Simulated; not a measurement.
Mg on the Ga site + N vacancy in zinc-blende GaN. Computed with PBE, PAW (plane waves to 420 eV).

The input as run:

Input:
```yaml
crystal:
  lattice:
    - [9.0971308, 0.0, 0.0]
    - [0.0, 0.0, -9.0971308]
    - [0.0, 9.0971308, 0.0]
  atoms:
    - { symbol: Mg, position: [-0.0067250249, -0.0087430435, 0.003224232] }
    - { symbol: Ga, position: [0.0003319252, 0.2462989048, 0.2503743189] }
    - { symbol: Ga, position: [0.2456145129, -0.0012150065, 0.250369035] }
    - { symbol: Ga, position: [0.2611017242, 0.2582338673, 0.0096790415] }
    - { symbol: N, position: [0.1256944989, 0.124813361, 0.3752890946] }
    - { symbol: N, position: [0.1249078949, 0.3750511253, 0.12122082] }
    - { symbol: N, position: [0.3780385526, 0.1219851591, 0.1236368944] }
    - { symbol: N, position: [0.3745728633, 0.3749486815, 0.3750553456] }
    - { symbol: Ga, position: [0.0006899966, -0.0002578533, 0.4983117921] }
    - { symbol: Ga, position: [-0.011942746, 0.2578937643, 0.7386054694] }
    - { symbol: Ga, position: [0.2642892229, -0.0100018944, 0.7410769382] }
    - { symbol: Ga, position: [0.2495289985, 0.249846534, 0.4979108896] }
    - { symbol: N, position: [0.1263816437, 0.3744993016, 0.6246358535] }
    - { symbol: N, position: [0.3746655437, 0.1266536691, 0.6251085051] }
    - { symbol: N, position: [0.3754960742, 0.3745186717, 0.8737487565] }
    - { symbol: Ga, position: [0.000209048, 0.5020082421, -0.0005825191] }
    - { symbol: Ga, position: [0.0010678808, 0.7503357047, 0.2496505107] }
    - { symbol: Ga, position: [0.2509436314, 0.501537487, 0.2514735512] }
    - { symbol: Ga, position: [0.251290902, 0.7466588864, 0.0049617395] }
    - { symbol: N, position: [0.1248002453, 0.6245826291, 0.3760796658] }
    - { symbol: N, position: [0.1295830717, 0.8681150882, 0.1268052051] }
    - { symbol: N, position: [0.3762269661, 0.624476712, 0.1254297007] }
    - { symbol: N, position: [0.3757932721, 0.8750359841, 0.3755804603] }
    - { symbol: Ga, position: [-0.0019245887, 0.5017238247, 0.4986701138] }
    - { symbol: Ga, position: [-0.0059525093, 0.7474812998, 0.7503251046] }
    - { symbol: Ga, position: [0.2491976302, 0.5013121103, 0.7507810359] }
    - { symbol: Ga, position: [0.2517064621, 0.7477338896, 0.4982899841] }
    - { symbol: N, position: [0.1252522867, 0.624834961, 0.8742611525] }
    - { symbol: N, position: [0.1257275076, 0.8752159626, 0.621525704] }
    - { symbol: N, position: [0.3753807366, 0.6246856626, 0.6250033333] }
    - { symbol: N, position: [0.3771890957, 0.8717722196, 0.8748703796] }
    - { symbol: Ga, position: [0.5013045156, 0.0000199723, -0.0002890468] }
    - { symbol: Ga, position: [0.5017354774, 0.2516611742, 0.2521948837] }
    - { symbol: Ga, position: [0.7503994952, 0.001234275, 0.2497573684] }
    - { symbol: Ga, position: [0.7474570603, 0.2463917804, 0.0001837984] }
    - { symbol: N, position: [0.6237766943, 0.125250245, 0.3761053891] }
    - { symbol: N, position: [0.6243571549, 0.3760328349, 0.1246710296] }
    - { symbol: N, position: [0.8694780245, 0.1277912933, 0.1303190149] }
    - { symbol: N, position: [0.8746265058, 0.3754549305, 0.3761360403] }
    - { symbol: Ga, position: [0.5016766574, -0.0021232218, 0.4983229713] }
    - { symbol: Ga, position: [0.5023247687, 0.2495925125, 0.7505745623] }
    - { symbol: Ga, position: [0.7466959772, 0.0006524599, 0.75115215] }
    - { symbol: Ga, position: [0.74783757, 0.2514556299, 0.4982797004] }
    - { symbol: N, position: [0.6248104908, 0.1246999937, 0.8745815459] }
    - { symbol: N, position: [0.6245059991, 0.3741612787, 0.6252800631] }
    - { symbol: N, position: [0.8734093153, 0.1276268868, 0.6249115766] }
    - { symbol: N, position: [0.8759500422, 0.3784682676, 0.8772524941] }
    - { symbol: Ga, position: [0.5014796187, 0.5013949477, 0.002069737] }
    - { symbol: Ga, position: [0.5011826356, 0.7505844135, 0.250030822] }
    - { symbol: Ga, position: [0.7496619175, 0.5005816615, 0.2499926812] }
    - { symbol: Ga, position: [0.7509485201, 0.7510638501, -0.0017456741] }
    - { symbol: N, position: [0.6249952966, 0.6247659064, 0.3744830719] }
    - { symbol: N, position: [0.6252524775, 0.8746180889, 0.1250866346] }
    - { symbol: N, position: [0.875100945, 0.6245955152, 0.1245191961] }
    - { symbol: N, position: [0.875723078, 0.8754666163, 0.3746623601] }
    - { symbol: Ga, position: [0.5005786021, 0.4998820697, 0.5000961016] }
    - { symbol: Ga, position: [0.5019220227, 0.7478724645, 0.7490254752] }
    - { symbol: Ga, position: [0.7489468435, 0.5013599168, 0.7486697186] }
    - { symbol: Ga, position: [0.7500298855, 0.7496911487, 0.4996127727] }
    - { symbol: N, position: [0.6239434752, 0.6235877022, 0.8751580693] }
    - { symbol: N, position: [0.624520583, 0.8744107956, 0.6241725824] }
    - { symbol: N, position: [0.8745311333, 0.6235769045, 0.6237763656] }
    - { symbol: N, position: [0.8718177962, 0.8696035392, 0.8653238457] }
  host:
    repeats: [2, 2, 2]
    atoms:
      - { symbol: Ga, position: [0.0, 0.0, 0.0] }
      - { symbol: Ga, position: [0.0, 0.5, 0.5] }
      - { symbol: Ga, position: [0.5, 0.0, 0.5] }
      - { symbol: Ga, position: [0.5, 0.5, 0.0] }
      - { symbol: N, position: [0.25, 0.25, 0.75] }
      - { symbol: N, position: [0.25, 0.75, 0.25] }
      - { symbol: N, position: [0.75, 0.25, 0.25] }
      - { symbol: N, position: [0.75, 0.75, 0.75] }
basis:
  ecutwfc: 420
  ecutrho_ratio: 4
  xc_grid: 2
kpoints:
  mp_grid: { grid: [2, 2, 2], shift: [0.5, 0.5, 0.5] }
hamiltonian:
  xc: pbe
  dispersion: none
  pseudopotentials: { kind: paw }
scf:
  n_extra_bands: 22
  occupations: { method: fermi_dirac, width: 0.01 }
relax:
  f_tol: 0.02
  max_steps: 90
checkpoint:
  write: qp0m0.run
  write_every: 1000
output:
  forces: true
```

Log, shortened and rounded:

```
Relaxation: its limit of steps is 90 (relax.max_steps)
WARN dft: RAYON_NUM_THREADS=4 ignored (pool sized by the plan → 4); use --threads N
Pseudopotentials: kind: paw
Pseudopotential: Mg, paw, valence charge 10
Pseudopotential: Ga, paw, valence charge 13
Pseudopotential: N, paw, valence charge 5
Functional definition: PBE
Crystal: 63 atoms, lattice volume = 752.858 Å³
Basis set: ecut = 420 eV, 14771 PW (Γ), exchange–correlation on 128×128×128 points (8 copies of the dense FFT grid, shifted against one another)
Bands: 306, of which v1, the nominal top of the filled ones, is band 284 counted from 1 (283 counted from 0)
Symmetry: 1 space group operations
Space group: P1 (ITA 1), of the structure as read, at distance tolerance 9.1e-5 Å
k-points: 4 of 8 (time reversal used)
Initial density: superposition of atomic densities (neutral atoms: chi_scale 0, normalization atom), corrected by the library's trained network
Initial wavefunctions: pseudopotential atomic-orbital guess
Eigensolver: davidson
Functional: x = pbe(κ = 0.804, μ = 0.219515), c = pbe(β = 0.066725)
SCF iter   1: F=—  HF=-131127.358781 eV  |F-HF|=—  |Δ(HF+E_count)|=         —  Δρ=1.26e-3  dr2=7.76e-3  ethr=1.77e-3  ⟨swp⟩=6.2  Hψ=5306  notcnv=0  defer=14
all-band conjugate gradients solve this SCF's bands
preconditioner: auto → Resta (q_TF=auto, 2.603 Å⁻¹)
SCF iter   2: F=—  HF=-131127.362411 eV  |F-HF|=—  |Δ(HF+E_count)|=   3.63e-3  Δρ=6.94e-4  dr2=2.42e-3  ethr=1.37e-6  ⟨swp⟩=2.5  Hψ=2688  notcnv=0  defer=58
SCF iter   3: F=—  HF=-131127.363903 eV  |F-HF|=—  |Δ(HF+E_count)|=   1.49e-3  Δρ=2.41e-4  dr2=4.44e-4  ethr=4.26e-7  ⟨swp⟩=2.0  Hψ=2332  notcnv=0  defer=58
SCF iter   4: F=—  HF=-131127.363870 eV  |F-HF|=—  |Δ(HF+E_count)|=   3.31e-5  Δρ=7.52e-5  dr2=3.67e-5  ethr=7.82e-8  ⟨swp⟩=2.0  Hψ=2273  notcnv=0  defer=58
iter 5 did not close the SCF: its close was put off for the readings that it lacked (scf_convergence_deferred on its scf_iter line)
SCF iter   5: F=-131127.363878 eV  HF=-131127.363888 eV  |F-HF|=1.01e-5  |Δ(HF+E_count)|=   1.78e-5  Δρ=3.66e-5  dr2=8.40e-6  ethr=6.47e-9  ⟨swp⟩=2.0  Hψ=2302  notcnv=0  defer=58
SCF iter   6: F=-131127.363885 eV  HF=-131127.363885 eV  |F-HF|=5.42e-8  |Δ(HF+E_count)|=   3.15e-6  Δρ=1.12e-5  dr2=9.05e-7  ethr=1.48e-9  ⟨swp⟩=2.0  Hψ=4196  notcnv=0
SCF 1 converged in 6 iterations: F = -131127.363885 eV  dr2 = 9.05e-7
relax step   1: F+E_penalty+E_count = -131127.36388467 eV  Δ(F+E_penalty+E_count) = +0.000e0 eV  max|allowed force component| = 1.302e0 eV/Å  Δτ_max = 0.0000 Å  (6 SCF iters, dr2 threshold 1.00e-5 eV, accepted)
relax step   2: F+E_penalty+E_count = -131127.89644921 eV  Δ(F+E_penalty+E_count) = -5.326e-1 eV  max|allowed force component| = 4.915e-1 eV/Å  Δτ_max = 0.1927 Å  (6 SCF iters, dr2 threshold 1.00e-4 eV, accepted)
relax step   3: F+E_penalty+E_count = -131127.97645615 eV  Δ(F+E_penalty+E_count) = -8.001e-2 eV  max|allowed force component| = 3.477e-2 eV/Å  Δτ_max = 0.0600 Å  (6 SCF iters, dr2 threshold 1.51e-5 eV, accepted)
relax step   4: F+E_penalty+E_count = -131127.97795025 eV  Δ(F+E_penalty+E_count) = -1.494e-3 eV  max|allowed force component| = 7.161e-3 eV/Å  Δτ_max = 0.0121 Å  (6 SCF iters, accepted)
SCF converged after 6 iterations
Free energy (F): -131127.977950 eV
Harris-Foulkes:  -131127.977950 eV  (|F-HF|=4.07e-9)
Internal energy: -131127.977950 eV  (E = F + TS)
E sigma→0 (E₀):  -131127.977950 eV
Fermi energy:    10.245353 eV
--- Per-component energies (eV) ---
  E_band       = -781.330818
  E_kinetic    = 7701.060264
  E_local      = -63229.993793  (includes V_loc(G=0)·N_el)
  E_nonlocal   = 14792.999947
  E_hartree    = 28856.679132
  E_xc         = -4009.771443
  E_vxc        = -4179.333783  (∫ρ·V_xc dr)
  E_paw        = -66017.339887  (= ΣΔE_a)
  E_vpaw       = -13579.432348  (= ΣTr[D̂ρ^β])
  E_aug_tail   = 0.000860  (compensation charges beyond the density's cutoff)
  E_ewald      = -49221.613031
  E_smearing   = -0.000000  (= −TS)
  E_closure    = 0.000000  (closes the sum)
  Σ components = -131127.977950   (vs F -131127.977950, Δ=0.00e0)
  [band-id]    e_kinetic+e_local+e_nonlocal+2·e_hartree+e_vxc+e_vpaw+e_augmentation_tail = -781.340589   (vs E_band -781.330818, Δ=-9.77e-3)
--- Forces (eV/Å), atoms counted from 1 ---
  atom   1  Mg     0.00578512    -0.00575224    -0.00627946
  atom   2  Ga     0.00334547    -0.00296919     0.00207450
  atom   3  Ga    -0.00237835    -0.00257465    -0.00362486
  atom   4  Ga    -0.00573286    -0.00442791     0.00460077
  atom   5  N      0.00030868    -0.00038929    -0.00041777
  atom   6  N      0.00273401     0.00452142    -0.00552629
  atom   7  N      0.00558103     0.00425394    -0.00227172
  atom   8  N      0.00044504     0.00119262    -0.00059259
  atom   9  Ga     0.00027674     0.00106810     0.00073799
  atom  10  Ga     0.00579701     0.00647612     0.00716128
  atom  11  Ga    -0.00510079     0.00458306    -0.00468651
  atom  12  Ga    -0.00156064     0.00028463     0.00155428
  atom  13  N     -0.00042617    -0.00187324    -0.00222206
  atom  14  N      0.00159201    -0.00151864     0.00080705
  atom  15  N      0.00160681     0.00084702    -0.00151522
  atom  16  Ga    -0.00045844    -0.00018934     0.00068787
  atom  17  Ga     0.00137549    -0.00179531    -0.00166226
  atom  18  Ga    -0.00365745    -0.00258763     0.00257446
  atom  19  Ga    -0.00224746    -0.00324284    -0.00212326
  atom  20  N      0.00063943     0.00137508     0.00142166
  atom  21  N     -0.00301161     0.00562734     0.00596694
  atom  22  N      0.00083056    -0.00008912    -0.00106443
  atom  23  N      0.00066699    -0.00156181    -0.00009642
  atom  24  Ga     0.00233723     0.00137541     0.00128538
  atom  25  Ga     0.00306490     0.00199478    -0.00242288
  atom  26  Ga    -0.00179624     0.00139545     0.00008413
  atom  27  Ga    -0.00372626     0.00300178    -0.00245696
  atom  28  N      0.00063815    -0.00021930    -0.00030863
  atom  29  N      0.00224927    -0.00579325     0.00403816
  atom  30  N      0.00059352    -0.00090146     0.00152595
  atom  31  N      0.00582476    -0.00251760     0.00400594
  atom  32  Ga    -0.00046350     0.00006493     0.00005515
  atom  33  Ga    -0.00257264    -0.00268727     0.00338955
  atom  34  Ga     0.00221483    -0.00184034    -0.00184250
  atom  35  Ga     0.00319637    -0.00379071     0.00179238
  atom  36  N     -0.00146458     0.00144757    -0.00037062
  atom  37  N      0.00091758     0.00001950    -0.00056520
  atom  38  N     -0.00583079     0.00611924     0.00362259
  atom  39  N      0.00016271    -0.00113024    -0.00062259
  atom  40  Ga    -0.00107670     0.00127699    -0.00251686
  atom  41  Ga     0.00022212     0.00109678     0.00161976
  atom  42  Ga     0.00278768     0.00174998    -0.00376495
  atom  43  Ga     0.00273329     0.00275481     0.00369150
  atom  44  N     -0.00011606    -0.00013938    -0.00005259
  atom  45  N     -0.00148792    -0.00043700    -0.00085884
  atom  46  N     -0.00482175    -0.00610893    -0.00252237
  atom  47  N     -0.00452842    -0.00191379    -0.00574045
  atom  48  Ga    -0.00127601    -0.00222302     0.00095531
  atom  49  Ga     0.00118766    -0.00302344    -0.00310319
  atom  50  Ga     0.00302729    -0.00307836    -0.00135733
  atom  51  Ga     0.00157212    -0.00142660    -0.00178150
  atom  52  N     -0.00089019     0.00080521     0.00114224
  atom  53  N     -0.00269533     0.00020794     0.00059602
  atom  54  N     -0.00037431     0.00065603     0.00273674
  atom  55  N     -0.00060293     0.00273125     0.00016284
  atom  56  Ga    -0.00178179     0.00209565     0.00160918
  atom  57  Ga    -0.00289739     0.00370570    -0.00288295
  atom  58  Ga     0.00242191     0.00348641     0.00256861
  atom  59  Ga     0.00348976    -0.00094479    -0.00279021
  atom  60  N     -0.00134855    -0.00074199     0.00126687
  atom  61  N      0.00114644    -0.00042596    -0.00002178
  atom  62  N     -0.00032171    -0.00078675    -0.00161958
  atom  63  N     -0.00618113     0.00295180     0.00599320
  max |Σ_I F_I| component: 6.52e-5 eV/Å
--- Band table ---
  band table: none
--- Relaxed structure (4 steps of the walk, 4 accepted, 0 SCFs on fresh bases) ---
  F+E_penalty+E_count = -131127.97795025 eV   max|allowed force component| = 7.161e-3 eV/Å
  atoms:
    - { symbol: Mg, position: [-0.001801, -0.002229, 0.001584] }
    - { symbol: Ga, position: [-0.001812, 0.249014, 0.249799] }
    - { symbol: Ga, position: [0.249446, -0.002241, 0.249802] }
    - { symbol: Ga, position: [0.250362, 0.249914, -0.003101] }
    - { symbol: N, position: [0.125330, 0.124903, 0.374749] }
    - { symbol: N, position: [0.125020, 0.372949, 0.123053] }
    - { symbol: N, position: [0.373388, 0.124590, 0.123063] }
    - { symbol: N, position: [0.375065, 0.374639, 0.374660] }
    - { symbol: Ga, position: [0.000274, -0.000146, 0.499194] }
    - { symbol: Ga, position: [0.002810, 0.249995, 0.749367] }
    - { symbol: Ga, position: [0.250357, 0.002449, 0.749436] }
    - { symbol: Ga, position: [0.250055, 0.249626, 0.498655] }
    - { symbol: N, position: [0.126165, 0.374300, 0.625051] }
    - { symbol: N, position: [0.374716, 0.125741, 0.625063] }
    - { symbol: N, position: [0.374717, 0.374292, 0.873611] }
    - { symbol: Ga, position: [0.000280, 0.500156, -0.000494] }
    - { symbol: Ga, position: [0.001806, 0.750294, 0.249059] }
    - { symbol: Ga, position: [0.250696, 0.499595, 0.249408] }
    - { symbol: Ga, position: [0.249441, 0.749557, 0.001591] }
    - { symbol: N, position: [0.125443, 0.623562, 0.375789] }
    - { symbol: N, position: [0.130304, 0.871049, 0.128309] }
    - { symbol: N, position: [0.375933, 0.623681, 0.124545] }
    - { symbol: N, position: [0.375938, 0.874806, 0.375676] }
    - { symbol: Ga, position: [-0.000368, 0.499654, 0.499697] }
    - { symbol: Ga, position: [-0.001808, 0.749556, 0.750337] }
    - { symbol: Ga, position: [0.250057, 0.500698, 0.749726] }
    - { symbol: Ga, position: [0.250697, 0.749942, 0.499753] }
    - { symbol: N, position: [0.125328, 0.624603, 0.874449] }
    - { symbol: N, position: [0.125021, 0.876297, 0.626399] }
    - { symbol: N, position: [0.375066, 0.624693, 0.624713] }
    - { symbol: N, position: [0.373386, 0.876286, 0.874761] }
    - { symbol: Ga, position: [0.500582, -0.000155, -0.000496] }
    - { symbol: Ga, position: [0.500024, 0.250269, 0.249414] }
    - { symbol: Ga, position: [0.750714, 0.001376, 0.249060] }
    - { symbol: Ga, position: [0.749970, 0.249013, 0.001596] }
    - { symbol: N, position: [0.623981, 0.125013, 0.375792] }
    - { symbol: N, position: [0.624105, 0.375512, 0.124546] }
    - { symbol: N, position: [0.871469, 0.129879, 0.128305] }
    - { symbol: N, position: [0.875231, 0.375511, 0.375669] }
    - { symbol: Ga, position: [0.500065, -0.000792, 0.499713] }
    - { symbol: Ga, position: [0.501119, 0.249630, 0.749725] }
    - { symbol: Ga, position: [0.749976, -0.002244, 0.750344] }
    - { symbol: Ga, position: [0.750354, 0.250272, 0.499743] }
    - { symbol: N, position: [0.625029, 0.124904, 0.874448] }
    - { symbol: N, position: [0.625117, 0.374640, 0.624710] }
    - { symbol: N, position: [0.876710, 0.124593, 0.626392] }
    - { symbol: N, position: [0.876707, 0.372967, 0.874760] }
    - { symbol: Ga, position: [0.500066, 0.499641, 0.000145] }
    - { symbol: Ga, position: [0.500305, 0.749785, 0.249565] }
    - { symbol: Ga, position: [0.750212, 0.499882, 0.249564] }
    - { symbol: Ga, position: [0.750721, 0.750291, -0.002026] }
    - { symbol: N, position: [0.625131, 0.624707, 0.374646] }
    - { symbol: N, position: [0.624966, 0.874827, 0.124525] }
    - { symbol: N, position: [0.875257, 0.624539, 0.124522] }
    - { symbol: N, position: [0.875257, 0.874829, 0.374813] }
    - { symbol: Ga, position: [0.500342, 0.499918, 0.499431] }
    - { symbol: Ga, position: [0.500028, 0.749936, 0.749081] }
    - { symbol: Ga, position: [0.750357, 0.499610, 0.749079] }
    - { symbol: Ga, position: [0.750210, 0.749790, 0.499470] }
    - { symbol: N, position: [0.623983, 0.623559, 0.874341] }
    - { symbol: N, position: [0.624107, 0.874807, 0.623842] }
    - { symbol: N, position: [0.875235, 0.623682, 0.623841] }
    - { symbol: N, position: [0.871477, 0.871048, 0.869478] }
```
